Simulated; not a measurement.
Start of a relaxation of (SrS)7/(GeTe)7 rock salt (110) superlattice on SrS (GeTe held in this type, which need not be the stable form):

```xyz
28
Lattice="4.2829 0.0000 0.0000 0.0000 6.0569 0.0000 0.0000 0.0000 29.7700" Properties=species:S:1:pos:R:3 pbc="T T T"
Sr     0.0000     0.0000     0.0000
S      0.0000     3.0284     0.0000
Sr     2.1414     3.0284     2.1415
S      2.1414     0.0000     2.1415
Sr     0.0000     0.0000     4.2829
S      0.0000     3.0284     4.2829
Sr     2.1414     3.0284     6.4243
S      2.1414     0.0000     6.4243
Sr     0.0000     0.0000     8.5658
S      0.0000     3.0284     8.5658
Sr     2.1414     3.0284    10.7072
S      2.1414     0.0000    10.7072
Sr     0.0000     0.0000    12.8487
S      0.0000     3.0284    12.8487
Ge     2.1414     3.0284    14.9751
Te     2.1414     0.0000    14.9751
Ge     0.0000     0.0000    17.0865
Te     0.0000     3.0284    17.0865
Ge     2.1414     3.0284    19.1979
Te     2.1414     0.0000    19.1979
Ge     0.0000     0.0000    21.3093
Te     0.0000     3.0284    21.3093
Ge     2.1414     3.0284    23.4207
Te     2.1414     0.0000    23.4207
Ge     0.0000     0.0000    25.5321
Te     0.0000     3.0284    25.5321
Ge     2.1414     3.0284    27.6435
Te     2.1414     0.0000    27.6435
```

Level of theory: PBE (plane waves to 420 eV, PAW). Spin–orbit coupling is left out. Its k-point mesh 7×5×1, Fermi–Dirac width 0.01 eV.

Held fixed: cell quantities a, b, angles; free forces relaxed under 0.02 eV/Å.

### Question
What does it relax into, and how much energy is released?

### Answer
The energy falls by 0.532 eV, and the end has space group Pmmm, which the start had and the run cannot lower.

```xyz
28
Lattice="4.2829 0.0000 0.0000 0.0000 6.0569 0.0000 0.0000 0.0000 30.0333" Properties=species:S:1:pos:R:3 pbc="T T T"
Sr     0.0000     0.0000     0.1521
S      0.0000     3.0285     0.0139
Sr     2.1414     3.0285     2.1534
S      2.1414     0.0000     2.2248
Sr     0.0000     0.0000     4.3565
S      0.0000     3.0285     4.3289
Sr     2.1414     3.0285     6.4812
S      2.1414     0.0000     6.4812
Sr     0.0000     0.0000     8.6058
S      0.0000     3.0285     8.6334
Sr     2.1414     3.0285    10.8090
S      2.1414     0.0000    10.7375
Sr     0.0000     0.0000    12.8102
S      0.0000     3.0285    12.9484
Ge     2.1414     3.0285    15.0200
Te     2.1414     0.0000    15.2883
Ge     0.0000     0.0000    17.3098
Te     0.0000     3.0285    17.1716
Ge     2.1414     3.0285    19.3629
Te     2.1414     0.0000    19.4120
Ge     0.0000     0.0000    21.4978
Te     0.0000     3.0285    21.4978
Ge     2.1414     3.0285    23.6327
Te     2.1414     0.0000    23.5836
Ge     0.0000     0.0000    25.6858
Te     0.0000     3.0285    25.8240
Ge     2.1414     3.0285    27.9756
Te     2.1414     0.0000    27.7073
```
